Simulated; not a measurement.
# Step by step: energy to part HgF4 (P4/mmm) into free HgF4 molecules, per molecule

Subject: the energy to part HgF4 (P4/mmm) into free HgF4 molecules, per molecule. Reaction: HgF4 (P4/mmm) → HgF4 (gas).

HgF4 (P4/mmm), 5 atoms in the cell; this is a hypothetical packing built by hand, with flat HgF4 molecules stacked straight above one another along c. It was relaxed within this symmetry, and other packings may bind more strongly, so the energy below belongs to this packing and isn't the sublimation energy of a known solid. Conventional cell: a = b = 5.749 Å, c = 4.982 Å, α = β = γ = 90.00°.

An isolated HgF4 molecule (singlet) in a box of 15 × 15 × 12 Å.

Setting: static, neutral cells (PAW) whose structures rest at the PBE+D3(BJ) level. The program runs with its default PAW set. Other levels take these structures. The lattices are those relaxed with PBE+D3(BJ), so at other levels the solids can be strained, which adds to the spread. Spin-orbit coupling is left out.

Total energies of the cells in eV, at zero smearing width. They compare only within one column; the weights balance every element.

| cell | atoms | weight | PBE+D3(BJ) | LDA |
|---|---|---|---|---|
| HgF4 (P4/mmm) | 5 | −1 | -17040.38237 | -16689.83161 |
| HgF4 (gas) | 5 | +1 | -17040.33914 | -16689.81623 |

PBE+D3(BJ): − (-17040.38237) + (-17040.33914) = 0.043 eV.

LDA: − (-16689.83161) + (-16689.81623) = 0.015 eV.

What follows from the PBE+D3(BJ) value: Per mole of the reaction as written, 0.043 eV × 96.485 = 4.1 kJ.
